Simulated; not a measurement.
Base system: a 16-atom supercell of NbN in the rock salt structure (space group Fm-3m, No. 225; a = 4.421 Å) at its relaxed geometry.

Method: PBE (PAW, no spin-orbit coupling).

Before the change:

| Quantity | Value |
|---|---|
| Pressure | 0.1 GPa |
| Mean distance from the defect site to its nearest host atoms | 2.21 Å |

The change: one Nb atom is replaced by Ti, atoms relaxed at fixed cell, starting from a slightly rattled geometry.

Tabulated Pauling electronegativity and covalent radius: Nb 1.60, 1.64 Å; Ti 1.54, 1.60 Å.

Estimate the effect on the pressure, largest displacement of a host atom from its site in the perfect cell and mean distance from the defect site to its nearest host atoms.

The pressure decreases by 3.8 GPa (0.1 GPa → -3.7 GPa); the largest displacement of a host atom from its site in the perfect cell comes out as 0.19 Å; the mean distance from the defect site to its nearest host atoms drops by 0.04 Å to 2.17 Å.

The cell is small, so the values are those of an ordered compound at a high defect concentration; dilute-limit values will differ. All final runs are without spin polarisation. The defect cell is not spin-polarised.
